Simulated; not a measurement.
Start from BPO₄ (space group I-4, No. 82; a = 4.379 Å, c = 6.667 Å).

Now apply this change: the cell is scaled by 0.9960 in all directions, atoms relaxed at fixed cell.

Levels (PAW): PBEsol (420 eV, spin-orbit coupling left out); r2SCAN (500 eV, no spin-orbit coupling); HSE06 (420 eV, no spin-orbit coupling).

At the geometry relaxed with PBEsol, these levels gave the following band gaps, in shuffled order: (a) 7.37 eV, (b) 8.19 eV, (c) 9.44 eV.

Q: Match each gap to its level.

A: (a) PBEsol; (b) r2SCAN; (c) HSE06.

Single points use the geometry relaxed with PBEsol. HSE06 gaps are upper bounds (no full band path). The cells carry an imposed strain or load. No phonon test of stability was made.
